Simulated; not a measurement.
Short convergence ladders for a (110) slab of ScAg (cut from a parent of space group no. 221; 8 atoms in the cell)

```xyz
8
Lattice="3.4108 0.0000 0.0000 0.0000 4.8237 0.0000 0.0000 0.0000 21.2355" Properties=species:S:1:pos:R:3 pbc="T T T"
Sc     1.7054     2.4118     7.0000
Ag     0.0000     0.0000     7.0000
Sc     1.7054     0.0000     9.4118
Ag     0.0000     2.4118     9.4118
Sc     1.7054     2.4118    11.8237
Ag     0.0000     0.0000    11.8237
Sc     1.7054     0.0000    14.2355
Ag     0.0000     2.4118    14.2355
```

Base method: LDA (PW92), default PAW files made with PBE (plane waves).

Base settings: basis.ecutwfc = 420 eV; kpoints.mp_grid.grid = 7 4 1; hamiltonian.xc = lda; hamiltonian.pseudopotentials = {kind: paw} (the program's default PAW files); scf.occupations.method = fermi_dirac; scf.occupations.width = 0.1 eV.

The count of work is k-points × plane waves × bands × iterations; it is no time. 

**The vacuum**

The mesh stays at the base's, so the ladder's end is converged at best in this setting alone.

Only quantities that move along the ladder and can be compared are tabulated.

| vacuum between outermost atoms (Å) | free energy less the last step's (meV/atom) | largest difference of a force vector from the last step's (eV/Å) | count of work / last |
|---|---|---|---|
| 3.0 | -256.83 | 0.879 | 0.21 |
| 4.0 | -102.61 | 0.655 | 0.27 |
| 5.0 | -30.02 | 0.295 | 0.33 |
| 6.0 | -6.16 | 0.106 | 0.36 |
| 7.0 | -0.66 | 0.033 | 0.38 |
| 8.0 | 0.10 | 0.009 | 0.41 |
| 10.0 | 0.04 | 0.001 | 0.46 |
| 12.0 | 0.01 | 0.000 | 0.52 |
| 14.0 | 0.00 | 0.000 | 0.57 |
| 17.0 | 0.01 | 0.000 | 0.65 |
| 20.0 | 0.00 | 0.000 | 0.73 |
| 25.0 | 0.01 | 0.000 | 0.87 |
| 30.0 | 0.00 | 0.000 | 1.0 |

Smallest vacuum between outermost atoms (Å) that holds the forces within 0.005 eV/Å of the last step, with all finer ones: 10.0; the step before is off by 0.009 eV/Å.

Smallest vacuum between outermost atoms (Å) that holds the free energy within 2 meV/atom of the last step, with all finer ones: 7.0, at 0.38 of the last step's count of work; the step before is off by 6.2 meV/atom.

**The plane-wave cutoff**

The mesh stays at the base's, so the ladder's end is converged at best in this setting alone.

Only quantities that move along the ladder and can be compared are tabulated.

| basis.ecutwfc | free energy less the last step's (meV/atom) | largest difference of a force vector from the last step's (eV/Å) | count of work / last |
|---|---|---|---|
| 210 eV | 4442.44 | 0.249 | 0.14 |
| 250 eV | 893.03 | 0.078 | 0.16 |
| 295 eV | 113.74 | 0.017 | 0.21 |
| 355 eV | 3.44 | 0.001 | 0.28 |
| 420 eV | 0.82 | 0.000 | 0.35 |
| 505 eV | 0.44 | 0.000 | 0.47 |
| 630 eV | 0.14 | 0.000 | 0.65 |
| 840 eV | 0.00 | 0.000 | 1.0 |

Coarsest basis.ecutwfc that holds the forces within 0.02 eV/Å of the last step, with all finer ones: 295 eV, at 0.21 of the last step's count of work; the step before is off by 0.078 eV/Å.

Coarsest basis.ecutwfc that holds the free energy within 1 meV/atom of the last step, with all finer ones: 420 eV, at 0.35 of the last step's count of work; the step before is off by 3.4 meV/atom.

On the base run: the starting cell comes from a database of computed structures (which also holds hypothetical and non-ambient phases and stackings), without a prior relaxation at this level. The slab is cut from that crystal, and its faces are unrelaxed. Its lattice was rescaled by up to half a per cent.

Left out of this page: 1 run of the series outside the window shown, repeating another row's setting, or not comparable.

Keys are those of the program.
